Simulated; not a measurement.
Here is the system:

```
CELL_PARAMETERS angstrom
      3.22780     0.00000     0.00000
     -1.61390     2.79535     0.00000
      0.00000     0.00000    12.34694
ATOMIC_POSITIONS crystal
  Se 0.33333 0.66667 0.11470
  Mo 0.66667 0.33333 0.25000
  Se 0.33333 0.66667 0.38530
  Se 0.66667 0.33333 0.61470
  Mo 0.33333 0.66667 0.75000
  Se 0.66667 0.33333 0.88530
```

A single point on MoSe2 with a change (two layers a cell, second turned by 180° and shifted by [0, 0], start P6_3/mmc), its geometry relaxed with PBEsol-D3(BJ).

Method: PBEsol, PAW, 420 eV (with spin-orbit coupling). Settings: 12×12×3 k-points, 0.05 eV Fermi–Dirac smearing.

Problem. What is the computed band gap?

Solution. 0.53 eV.

Problem. What is the computed valence-band top at Γ (three highest Kramers pairs, from the VBM)?

Solution. 0.00, -0.54, -1.44 eV.

Single-point levels were not relaxed again; they use the geometry named. No symmetry-breaking start was tried, so stability is untested.
